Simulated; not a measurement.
A periodic model of molten Sb22Se33: The frame is taken from the liquid, at a set temperature of 1200 K (mean kinetic temperature of the stretch 1242 K), run with the CHGNet potential and a short-range wall. The volume is set by the preparation, not predicted. It is a model cell: composition and starting density were chosen by hand, and all elements were melted together. Levels lie close to the Fermi energy in this frame, and no moments were tried. The stretch lasted under a few ps.

```xyz
55
Lattice="11.7920 0.0000 0.0000 0.0000 11.7920 0.0000 0.0000 0.0000 11.7920" Properties=species:S:1:pos:R:3 pbc="T T T"
Sb     2.0557    10.8693    11.2663
Sb    11.5558     8.5053     4.8416
Sb    10.8329     4.2451     2.4798
Sb     9.1215    10.5980     3.2905
Sb    11.6734     5.7587    11.7734
Sb     1.6103     6.6706     8.8517
Sb     2.0004     1.2287     3.6856
Sb     5.1454    10.6368    11.4175
Sb     9.1407     6.3794     3.3219
Sb     4.1212     6.9043     3.9940
Sb     9.7016     7.9176     7.0362
Sb    10.5161     2.5012     0.0663
Sb    10.5739     4.8618     6.2944
Sb     8.6869    10.0510    11.3572
Sb     6.7112     5.1716    10.2289
Sb     4.1771     4.0446     6.2398
Sb     3.2414    10.2277     8.7554
Sb     2.1064     1.5091     7.7054
Sb     4.6978     2.5880     2.3381
Sb     6.2798     8.5919     6.7237
Sb     6.3401     1.1370     9.7420
Sb    10.1062     1.3073     7.1190
Se     6.6554     8.3026    11.6334
Se     7.1866     5.0213     2.6902
Se     6.9830     3.6102     0.5229
Se     5.6007     1.2620     4.1957
Se     2.8376     7.0314     6.2605
Se     0.7814     6.1958     4.9262
Se     6.5055     5.2580     6.5907
Se     0.5240     0.7544     9.5744
Se     1.2064     1.6739     1.1948
Se     5.1855    11.3863     7.5865
Se    10.8408    11.1942     0.9554
Se     2.0086     9.9961     6.5982
Se     3.2857     1.3917    11.1053
Se     1.7465     9.2172     2.5943
Se     7.3329    11.1337     1.3112
Se     8.6472     6.8023    10.8222
Se     3.1291     5.0587     2.2299
Se     0.7623     3.3138     5.4622
Se     8.8152     2.2646     4.0137
Se     4.4105     6.6723     9.7467
Se     6.0131     8.8589     4.0775
Se     0.7114     4.3529     9.4954
Se    10.9510    11.4036     5.7336
Se     9.5710     5.8122     8.7880
Se    10.7473     8.1870     1.9173
Se     7.2991     2.3685     5.6720
Se     3.2173    10.9270     2.8432
Se     7.7871    11.1036     5.7091
Se     8.4844     9.8753     8.5784
Se     0.0331     8.5349     9.9212
Se     9.1018     2.1139     9.9606
Se     4.2259     3.2545     8.8587
Se     4.1981     5.3113    11.7789
```

Method: PBE-D3(BJ), scalar-relativistic without spin-orbit coupling, PAW (unnamed code default set, large-core Se) (plane waves to 420 eV). Sampling: one k-point at (1/4, 1/4, 1/4); Fermi-Dirac width 0.1 eV; no spin polarisation. One k-point is coarse where levels lie close to the Fermi energy, as here: forces can move by some tenths of an eV/Å on a denser mesh.

**Question.** What static pressure (without the ions' kinetic part) does the frame have on this sampling and cutoff?

**Answer.** -0.22 GPa

**Question.** Give the DFT forces beside those of the CHGNet potential, and the mean absolute difference of the components.

**Answer.** 
```csv
atom,Fx,Fy,Fz,Fx CHGNet,Fy CHGNet,Fz CHGNet
Sb1,-1.18,-0.02,0.45,-0.65,-0.18,0.58
Sb2,0.30,1.44,-0.80,0.02,1.23,-0.43
Sb3,0.49,-0.17,0.13,-0.02,-0.21,-0.17
Sb4,0.15,0.30,0.70,0.27,0.08,0.44
Sb5,-0.30,0.22,0.35,0.09,0.03,-0.23
Sb6,0.23,0.80,0.13,-0.44,0.47,0.58
Sb7,-0.16,0.69,-0.18,-0.36,0.48,0.27
Sb8,0.40,0.00,0.29,0.12,0.10,-0.12
Sb9,0.94,0.56,0.54,0.48,0.64,0.38
Sb10,0.62,0.39,-0.87,0.36,0.09,-0.25
Sb11,-1.08,0.23,0.92,-0.32,0.22,0.48
Sb12,0.85,-0.10,1.67,0.53,0.38,1.40
Sb13,-0.17,-0.37,-0.66,-0.17,-0.35,-0.08
Sb14,1.45,-0.91,-1.05,1.57,-0.58,-1.12
Sb15,-0.37,-0.73,-0.78,-0.58,-0.35,-0.63
Sb16,0.59,0.71,0.62,0.70,0.25,0.56
Sb17,0.20,-0.79,-0.06,0.06,-0.60,-0.01
Sb18,0.45,0.10,-0.15,0.18,0.32,-0.02
Sb19,-1.00,0.60,-0.99,-0.14,0.59,-0.85
Sb20,0.61,0.12,-0.43,0.36,0.34,-0.38
Sb21,-0.67,-0.29,-0.14,-0.57,-0.14,-0.33
Sb22,-0.62,1.71,1.29,-1.23,2.09,1.74
Se23,-0.51,-0.02,0.05,-0.62,0.05,0.26
Se24,-1.53,-0.35,-0.64,-0.91,-0.25,-0.03
Se25,0.81,-0.64,0.83,-0.04,-0.58,0.21
Se26,-0.26,-0.78,1.37,-0.14,-0.61,0.50
Se27,0.77,-0.33,0.57,0.69,0.08,0.25
Se28,-0.26,-0.76,-0.29,0.15,-0.72,-0.52
Se29,-0.44,0.37,-0.20,-0.70,0.08,-0.09
Se30,-0.89,0.01,-0.36,-0.17,-0.13,-0.41
Se31,0.20,0.17,0.38,0.46,0.16,0.58
Se32,0.61,0.49,-0.09,0.60,0.41,0.15
Se33,0.00,0.55,-0.01,-0.28,0.06,0.32
Se34,-0.57,0.10,-0.87,-0.28,0.07,-0.44
Se35,1.09,0.13,0.69,0.67,-0.01,0.08
Se36,-0.42,-1.13,0.20,-0.80,-0.94,0.06
Se37,-1.20,1.92,1.47,-1.31,1.35,1.40
Se38,0.72,0.00,0.63,0.56,0.34,0.58
Se39,-0.27,-0.54,0.36,-0.40,-0.20,0.17
Se40,0.20,-0.60,0.50,0.20,-0.64,0.14
Se41,1.35,0.04,-0.77,1.30,0.14,-1.06
Se42,-0.97,1.02,-0.66,-0.03,0.23,-0.17
Se43,0.02,-0.17,0.37,0.11,-0.17,0.44
Se44,0.05,-0.13,0.69,-0.17,0.05,0.50
Se45,1.26,-1.43,-1.22,1.19,-1.99,-1.86
Se46,0.04,0.13,-0.92,0.13,-0.20,-0.40
Se47,-0.58,-0.38,0.05,-0.10,-0.16,0.10
Se48,-0.20,0.08,0.38,-0.55,0.37,1.17
Se49,1.37,-0.09,-0.06,1.12,0.39,0.01
Se50,-0.37,-0.98,-0.21,0.20,-0.63,-0.40
Se51,0.00,-0.01,-0.33,-0.13,-0.29,-0.58
Se52,0.51,-0.54,0.01,0.42,-0.48,-0.03
Se53,-1.54,-0.41,-1.84,-1.32,-0.40,-1.86
Se54,-0.57,-0.50,-1.10,0.05,-0.35,-0.76
Se55,-0.15,0.28,0.08,-0.14,0.09,-0.06
```
(forces in eV/Å)
Mean absolute difference 0.274 eV/Å against an r.m.s. DFT component of 0.70 eV/Å.
